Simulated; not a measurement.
# Response to strain in C

The parent structure is C in the diamond structure (space group Fd-3m, No. 227).

```
CELL_PARAMETERS angstrom
      0.00000     1.77690     1.77690
      1.77690     0.00000     1.77690
      1.77690     1.77690     0.00000
ATOMIC_POSITIONS crystal
  C  0.00000 0.00000 0.00000
  C  0.25000 0.25000 0.25000
```

Cartesian axes are those of the cell as printed.

Strains are applied to the cell and any free atomic positions relax; under biaxial strain the out-of-plane vector relaxes too.

All numbers come from PBEsol/PAW, no SOC.

Candidates:
(a) biaxial strain −1.50 %, plane normal [001], relaxed out of plane
(b) biaxial strain −2.00 %, plane normal [001], relaxed out of plane
(c) biaxial strain −1.00 %, plane normal [001], relaxed out of plane
(d) biaxial strain +1.50 %, plane normal [001], relaxed out of plane

Notes on the quantities. in-plane stress: mean in-plane stress (compression positive).

Question: Order them by in-plane stress, lowest first.

Answer: (d) biaxial strain +1.50 %, plane normal [001], relaxed out of plane (-16.7 GPa), (c) biaxial strain −1.00 %, plane normal [001], relaxed out of plane (+12.2 GPa), (a) biaxial strain −1.50 %, plane normal [001], relaxed out of plane (+18.6 GPa), (b) biaxial strain −2.00 %, plane normal [001], relaxed out of plane (+25.3 GPa)

Whether these cells are dynamically stable was not tested.
